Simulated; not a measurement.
**What O → C does to KNbO3**

Base system: KNbO$_{3}$ (space group P4mm, No. 99; a = 3.969 Å, c = 4.067 Å).

One thing is altered: C takes the place of O on all its sites; the structure is relaxed again.

Level of theory: PBEsol/PAW, spin-orbit coupling left out. k-mesh 11×11×11 (Γ-centred); smearing 0.05 eV (Fermi–Dirac), for the changed cell.

The volume per atom grows by 2.52 Å³ (12.82 Å³ → 15.34 Å³) and the density drops by 1.026 g/cm³, from 4.66 g/cm³ to 3.64 g/cm³. The space group becomes Pm-3m (No. 221) (base: P4mm (No. 99)) and the band gap changes from 1.57 eV to zero.

Cost of the whole job for the changed cell (relaxation, final SCF and bands): very roughly 90 core-seconds.

Stability against distortions was not tested. As relaxed here, KNbC3 is a hypothetical phase, not in the database extracts checked. All final runs are without spin polarisation. KNbC3 has a high density of states at the Fermi level and may be magnetic at this level. This is not the structure that KNbO3 has at room temperature and ambient pressure.
